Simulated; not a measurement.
Band offset of CaTe/KCl (001) on CaTe by the potential line-up, from a (001) superlattice of 6 layers of CaTe and 6 of KCl (both in the rock salt type), in-plane lattice that of CaTe; the cell holds Ca6Te6K6Cl6. Offsets are the edge of KCl less that of CaTe.

Computed with PBE (plane waves to 420 eV, PAW). No spin–orbit coupling; with elements this heavy it can move edges by tenths of an eV. Its k-point mesh 5×5×1, Fermi–Dirac width 0.01 eV.

| quantity (eV) | CaTe | KCl |
|---|---|---|
| valence edge over the bulk's mean potential (PBE) | 1.412 | -1.720 |
| conduction edge over the same (PBE) | 2.974 | 3.318 |

In the superlattice the mean electrostatic potential energy in KCl lies -0.284 eV against that in CaTe (PBE).

Problem. Work out the offsets.

Solution. Valence: -1.720 − (1.412) + (-0.284) = -3.416 eV. Conduction: 3.318 − (2.974) + (-0.284) = +0.060 eV.
